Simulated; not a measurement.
**Defect calculation: Hf_Si in HfSiO4 (I4_1/amd)**

Method: PBE, PAW (plane waves to 420 eV). The supercell holds 96 host sites (edges a+b, b−a and 2c of the conventional tetragonal cell), with a 2×2×2 shifted k-point sampling for the final energies. Site at the start: the Si site. Finite-size correction: monopole term and site-potential alignment. Dielectric constants: PBE linear response of the host. Host gap at this level: 5.31 eV. These values are not converged in cell size to better than tenths of an eV. The semilocal functional narrows the gap, so deep levels can fall outside it. Spin–orbit coupling is left out, which matters for these heavy elements. Each state is the lowest found from its start.

Formation energies E_f are given with the Fermi level at the valence-band maximum. Chemical conditions: Hf-rich (Δμ(Hf) = -1.93 eV, Δμ(Si) = 0.00 eV, bounded by monoclinic HfO2; only phases computed here count, gases as isolated molecules at 0 K); O-rich (Δμ(Hf) = -10.38 eV, Δμ(Si) = -8.45 eV, bounded by monoclinic HfO2; only phases computed here count, gases as isolated molecules at 0 K); Si-rich (Δμ(Hf) = -1.93 eV, Δμ(Si) = 0.00 eV, bounded by monoclinic HfO2; only phases computed here count, gases as isolated molecules at 0 K). Reference phases: Hf: hcp Hf, Si: silicon.

```json
[
 {"charge": "+1*", "moment (μB)": "0.9", "largest move off a lattice site (Å)": "0.27", "image correction with alignment (eV)": "–", "E_f, Hf-rich (eV)": "–", "E_f, O-rich (eV)": "–", "E_f, Si-rich (eV)": "–"},
 {"charge": "0", "moment (μB)": "not spin-polarised", "largest move off a lattice site (Å)": "0.27", "image correction with alignment (eV)": "0.00", "E_f, Hf-rich (eV)": "2.73", "E_f, O-rich (eV)": "2.73", "E_f, Si-rich (eV)": "2.73"},
 {"charge": "−1*", "moment (μB)": "1.0", "largest move off a lattice site (Å)": "0.36", "image correction with alignment (eV)": "–", "E_f, Hf-rich (eV)": "–", "E_f, O-rich (eV)": "–", "E_f, Si-rich (eV)": "–"}
]
```

* At this level the carrier isn't localised at the defect: at charge +1 holes occupy the valence band; at charge −1 electrons occupy the conduction band. Such a state is shallow or no state of the defect, and this cell gives it no level.

Flagged in the runs: a host whose relaxation on this sampling wasn't shown to rest, a strain field that reaches the edge of the cell.

All states together cost about 5 core-hours (a rough figure).
